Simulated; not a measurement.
Antifluorite Na2O, treated with PBE (PAW).

Run with plane-wave cutoff 520 eV, 10×10×10 k mesh, Fermi–Dirac smearing 0.01 eV, scalar-relativistic PAW data made under PBE.

Computed at the level's own relaxed cell.

```xyz
3
Lattice="0.0000 2.7954 2.7954 2.7954 0.0000 2.7954 2.7954 2.7954 0.0000" Properties=species:S:1:pos:R:3 pbc="T T T"
Na     1.3977     1.3977     1.3977
Na     4.1931     4.1931     4.1931
O      0.0000     0.0000     0.0000
```

Q: List the 11 lowest band energies at Γ above −25 eV (eV, relative to the valence band maximum), grouping those that round alike.

A: At Γ: -22.03 (×3), -21.83 (×3), -14.63, -0.01 (×3), 1.89.
